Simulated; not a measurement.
We consider brucite Ca(OH)2 (model structure), described by LDA (plane waves, PAW).

Rigid layers of the crystal as relaxed at this level are moved apart, with the atoms inside each layer held fixed:

```csv
run,k mesh,layer repeat (Å),energy against free layers (meV/Å²),gap on the mesh (eV)
1,12×12×8,4.61,-34.01,4.356
2,12×12×8,4.76,-32.99,4.208
3,12×12×8,4.91,-30.34,4.057
4,12×12×8,5.11,-25.61,3.857
5,12×12×6,5.41,-18.21,3.584
6,12×12×6,5.91,-8.77,3.245
7,12×12×6,6.91,-1.07,3.004
8,12×12×4,8.91,0.61,3.244
```

The lowest energy of these points lies at a layer repeat of 4.61 Å, the shortest one run, so the points don't bracket the minimum. At 8.91 Å, forces of about 0.5 eV/Å remain on the hydrogen atoms of the rigid layers, so the small positive energy there need not mean that the layers repel each other.

A model structure was made by putting elements into a prototype or built by hand; it is no filed structure, need not be a known phase, and can be a saddle point held by its symmetry.
